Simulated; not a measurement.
## Enthalpy of formation of some intermetallic compounds

Method: r²SCAN+rVV10 in the unnamed code (PAW). References are measured values at room or unstated temperature, uncorrected unless marked, so that the deviations hold thermal and zero-point effects besides the level's error.

Values in eV/atom.

```
solid                                                           reference  r²SCAN+rVV10  deviation (eV/atom)
--------------------------------------------------------------  ---------  ------------  -------------------
CsCl-type NiAl                                                     -0.640        -0.670               -0.030
CsCl-type AuZn (cubic form, which distorts at low temperature)     -0.235        -0.221               +0.014
L1₂ (Cu3Au-type) Al₃Sc                                             -0.451        -0.496               -0.045
CsCl-type FeAl                                                     -0.260        -0.070               +0.190
TiAl₃ (I4/mmm, No. 139)                                            -0.379        -0.436               -0.057
L1₀ (CuAu-type) FePt                                               -0.238        -0.334               -0.096
CsCl-type CoAl                                                     -0.537        -0.538               -0.001
CsCl-type RuAl                                                     -0.644        -0.699               -0.055
CsCl-type TiCo                                                     -0.428        -0.273               +0.155
CsCl-type CuZn                                                     -0.124        -0.111               +0.013
L1₀ (CuAu-type) CuAu                                               -0.093        -0.053               +0.040
L1₀ (CuAu-type) TiAl                                                -0.38        -0.452               -0.072
L1₂ (Cu3Au-type) Ni₃Al                                             -0.420        -0.420                0.000
A15 Nb₃Sn (cubic form, which distorts at low temperature)          -0.158        -0.269               -0.111
```

Over these 14 solids the mean deviation is -0.004 eV/atom, the mean absolute deviation 0.063 eV/atom (median 0.050 eV/atom), and the worst case CsCl-type FeAl at +0.190 eV/atom (run without spin, so not purely the level's own deviation); the value is below the reference in 8 of 14 cases.

Spin–orbit coupling is left out, also for the solids with elements from indium on (CsCl-type AuZn, L1₀ (CuAu-type) FePt, L1₀ (CuAu-type) CuAu, A15 Nb3Sn); its size isn't shown.

Formation is from the elements' reference phases, gases as molecules.

Differences are worked out from the printed values.

Each level is taken at its own relaxed cell. Caveats: symmetry holds this phase in the static calculation, where it need not be a minimum (CsCl-type AuZn, A15 Nb3Sn). The unnamed code's density-functional and Hartree–Fock values are scalar-relativistic unless marked +SOC, with PAW data made under PBE.

The unnamed code's runs of these crystals have no spin polarisation, but for L1₀ (CuAu-type) FePt, L1₂ (Cu3Au-type) Ni3Al. Meta-GGAs and exact exchange favour moments, which can bear on L1₀ (CuAu-type) FePt, L1₂ (Cu3Au-type) Ni3Al. Density functionals commonly make CsCl-type FeAl ferromagnetic too, though it shows no magnetic order in experiment. Its run here allowed no moment, while its reference, bcc iron, is ferromagnetic, so a spin-polarised run could give a more negative enthalpy of formation.

Density-functional runs with spin start from parallel moments for L1₀ (CuAu-type) FePt, parallel moments for L1₂ (Cu3Au-type) Ni3Al.

Not in this set, of the intermetallic compounds with a reference value in our tables and a result at some level: 150 for no value at r²SCAN+rVV10 (not run, a failed fit, an unstable or unbound cell, or a value held back for tests); 67 for a reference of another kind, counted apart; 4 for a run that ended without the magnetic order (r²SCAN+rVV10); 1 for a run that failed a test (r²SCAN+rVV10). These can be a level's best or worst cases. At least 23 more with a reference value are held back for tests. Solids without a released value at any level aren't counted. Sums of energies from LAMMPS, tight-binding programs and other DFT programs aren't taken. Layered and molecular crystals are counted apart.

References as tabulated in Wang et al. (2021), doi:10.1038/s41598-021-94550-5; Nepal et al. (2020), arXiv:2007.11150; Nepal et al. (2019), arXiv:1905.09348; Zope and Mishin (2003), arXiv:cond-mat/0306298.

The unnamed code is an electronic-structure program.
